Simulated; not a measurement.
# Report: wurtzite CdSe (P6_3mc), hydrostatic pressure

Cell and atoms are relaxed with PBEsol to each stress (compression positive); bands and masses by PBE with spin-orbit coupling, rigid bands (plane waves, PAW).

```
CdSe
1.0
    4.30156     0.00000     0.00000
   -2.15078     3.72526     0.00000
    0.00000     0.00000     7.02198
Cd Se
2 2
Direct
  0.33333   0.66667   0.99967
  0.66667   0.33333   0.49967
  0.33333   0.66667   0.37533
  0.66667   0.33333   0.87533
```

```csv
stress (GPa),ln(V/V₀) (%),gap (eV),mean mₑ*
-2.10,4.52,0.452,0.068
0,0,0.548,0.075
0.70,-1.29,0.578,0.077
1.40,-2.54,0.603,0.079
2.80,-4.81,0.652,0.082
4.20,-6.88,0.695,0.085
```

 Masses are conductivity masses at 300 K in electron masses, harmonic means over x, y and z.

**Question.** Estimate the bulk modulus from the two loads next to zero.

**Answer.** B ≈ −Δp/Δln V = 2.80 GPa/5.81 % = 48 GPa (PBEsol), a mean over this interval.

**Question.** How fast does the gap move on either side of zero load?

**Answer.** Under tension, (0.452 − 0.548) eV over -2.10 GPa = 46 meV/GPa, or about -2.1 eV per unit ln V; under compression, (0.603 − 0.548) eV over 1.40 GPa = 39 meV/GPa, or about -2.2 eV per unit ln V. The two slopes part by 7 meV/GPa; gaps are resolved to about 0.01 eV, which allows 12 meV/GPa, so these rows don't tell them apart.

Masses are those of dilute carriers in rigid bands with one relaxation time, without polarons. Third decimals of gaps are kept for the arithmetic. Every relaxation keeps the wurtzite phase (space group P6_3mc under this load), so a transition, a distortion that breaks the symmetry or fracture can't show.
